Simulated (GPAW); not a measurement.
Checking a run of GPAW on a (101) slab of Ni3Si (cut from a parent of space group no. 221; 12 atoms in the cell). The aim is a self-consistent single point with DFT PBE, plane waves, GPAW PAW datasets PBE (gpaw-data 1.0.1).

Cell that was meant: a = 3.5451 Å, b = 5.0135 Å, c = 16.2049 Å, α = 90.00°, β = 90.00°, γ = 90.00°.

Part of the input:

```python
                                [0.500000, 0.875000, 0.614870]],
              pbc=(True, True, False))

calc = GPAW(mode=PW(200),
            xc='PBE',
            kpts={'size': (5, 4, 1), 'gamma': True},
            occupations={'name': 'marzari-vanderbilt', 'width': 0.136},
```

Log, with long lists cut:

```
Input parameters:
  convergence: {forces: 0.001}
  kpts: {gamma: True,
         size: (5, 4, 1)}
  maxiter: 120
  mode: {ecut: 200.0,
   [... lines left out ...]
  11 Ni     1.772550    4.386838    9.963907    ( 0.0000,  0.0000,  0.0000)

Unit cell:
           periodic     x           y           z      points  spacing
  1. axis:    yes    3.545100    0.000000    0.000000    12     0.2954
  2. axis:    yes    0.000000    5.013529    0.000000    20     0.2507
  3. axis:    no     0.000000    0.000000   16.204900    54     0.3001

  Lengths:   3.545100   5.013529  16.204900
  Angles:   90.000000  90.000000  90.000000

Effective grid spacing dv^(1/3) = 0.2811
     iter     time        total  log10-change:
                         energy   eigst   dens  force
iter:   1 --:--:--   -78.775254
iter:   2 --:--:--   -76.110383   -1.35  -1.41
iter:   3 --:--:--   -79.722966   -1.52  -1.52
iter:   4 --:--:--   -78.687588   -1.48  -1.57
iter:   5 --:--:--   -75.854337   -2.02  -1.51
   [... 5 lines left out ...]
iter:  11 --:--:--   -74.686564   -2.43  -1.95
iter:  12 --:--:--   -74.153069   -2.99  -2.05
iter:  13 --:--:--   -74.096162   -3.61  -2.20
iter:  14 --:--:--   -74.070484   -3.07  -2.23
iter:  15 --:--:--   -74.079674c  -4.03  -2.27
   [... lines left out ...]
iter:  29 --:--:--   -73.936614c  -6.66  -3.82
iter:  30 --:--:--   -73.936520c  -6.36  -3.89
iter:  31 --:--:--   -73.936516c  -6.77  -4.05c
iter:  32 --:--:--   -73.936500c  -7.13  -4.25c
iter:  33 --:--:--   -73.936505c  -7.59c -4.43c
iter:  34 --:--:--   -73.936504c  -7.14  -4.47c
iter:  35 --:--:--   -73.936497c  -7.82c -4.57c -1.91
iter:  36 --:--:--   -73.936498c  -8.36c -4.88c -2.75
iter:  37 --:--:--   -73.936497c  -8.23c -4.86c -2.47
iter:  38 --:--:--   -73.936496c  -8.85c -4.93c -2.88
iter:  39 --:--:--   -73.936496c  -9.70c -5.12c -3.25c
Converged after 39 iterations.

Dipole moment: (-0.000000, -0.607886, -0.022793) |e|*Ang

Energy contributions relative to reference atoms: (reference = -395971.018776)

Kinetic:        +96.564185
Potential:      -70.324356
External:        +0.000000
XC:            -100.469879
Entropy (-ST):   +0.065329
Local:           +0.228225
SIC:             +0.000000
--------------------------
Free energy:    -73.936496
Extrapolated:   -73.936496

Dipole-layer corrected work functions: 4.456293, 4.688343 eV

Showing only first 2 kpts
 Kpt  Band  Eigenvalues  Occupancy
  0    76      1.84544    1.87082
  0    77      2.01262    0.30769
  0    78      2.19042    0.00228
  0    79      2.34082    0.00000

  1    76      1.86231    1.73222
  1    77      1.98861    0.46629
   [... lines left out ...]
Fermi level: 1.95085
No gap
   [... lines left out ...]
  2 Si    0.00000    0.00000   -1.15604
  3 Ni    0.00000    0.29281    0.70682
  4 Ni    0.00000    0.00000   -0.30325
  5 Ni    0.00000   -0.29281    0.70682
  6 Ni    0.00000    0.03386   -0.11200
  7 Ni    0.00000    0.00000   -0.18418
  8 Ni    0.00000   -0.03386   -0.11200
  9 Ni    0.00000    0.04879    0.71027
 10 Ni    0.00000    0.00000   -0.40493
 11 Ni    0.00000   -0.04879    0.71027
```

Problem. Is anything amiss in this input, and did it matter?

Solution. The run is not sound. The fault is a basis or grid far too coarse for these potentials. The total energy is far from converged at this cutoff, though the largest force and the Fermi level change little here, so much of the error is common to nearby geometries; that can't be relied on without a convergence check. To fix it, restore the cutoff that the potentials need and check convergence. The run converged in 39 iterations without an error; against the sound input the free energy rises by 650 meV/atom and the largest force goes from 1.186 to 1.156 eV/Å.

An input that runs soundly differs in these lines (not the only fix; some lines may just follow from the change or write a value another way):
```diff
-calc = GPAW(mode=PW(200),
+calc = GPAW(mode=PW(800),
```

With that input, the run converged in 41 iterations: free energy E − TS (from the program's reference atoms) -81.7397 eV; Fermi level (on the code's own zero) 1.95 eV; largest force (vector length) 1.186 eV/Å (DFT PBE, plane waves, GPAW PAW datasets PBE (gpaw-data 1.0.1)).

On the sound input: the starting cell has typed, rounded lattice constants, without a prior relaxation at this level. The slab is cut from that crystal, and its faces are unrelaxed. Its lattice was rescaled in the plane by a random factor within 2.5 % of one. Spin polarisation is off. Forces in this geometry exceed 1 eV/Å. Without a gap this mesh is coarse (it stands for a supercell whose shortest in-plane vector is 18 Å).
